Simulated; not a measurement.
The starting structures come from a database of crystals and need not be the phases stable at ambient conditions.

 Where the default PAW files enter, the runs use the earlier of the program's two default sets.

By LDA and PBEsol, the system below comes out a metal.

Input:

```yaml
crystal:
  lattice:
    - [4.48085, 0.00000, 0.00000]
    - [-2.24043, 3.88053, 0.00000]
    - [2.24043, 1.29351, 0.91465]
  atoms:
    - { symbol: Pt, position: [0.00000, 0.00000, 0.00000] }
```

Space group of this cell: Im-3m, bcc (W type), a hypothetical phase here, as platinum is fcc. The cell is taken as given; by PBEsol its mean pressure is -11.0 GPa.

The current runs along the normal of the first two printed vectors, the (111) plane. All runs by the program, plane waves and PAW, without spin-orbit coupling; the base is PBEsol. Channels are counted on a 24 × 24 mesh across the current and averaged over 0.1 eV about the Fermi level, so differences of one or two hundredths in G/A can be noise of the mesh.

```
run                                                      mean pressure (GPa)  G/A, both spins (10¹⁵ S/m²)
-------------------------------------------------------  -------------------  ---------------------------
base                                                                   -11.0                         1.69
all lengths scaled by 0.98                                               4.5                         1.74
all lengths scaled by 1.02                                             -21.8                         1.60
lda in place of pbesol                                                 -15.9                   (withheld)
lengths across the current scaled by 0.98, ions clamped                 -1.1                         1.74
lengths along the current scaled by 1.03, ions clamped                 -16.6                   (withheld)
```

### Question
Some entries are withheld; supply them.

### Answer

- lda in place of pbesol, G/A, both spins (10¹⁵ S/m²): 1.68
- lengths along the current scaled by 1.03, ions clamped, G/A, both spins (10¹⁵ S/m²): 1.67
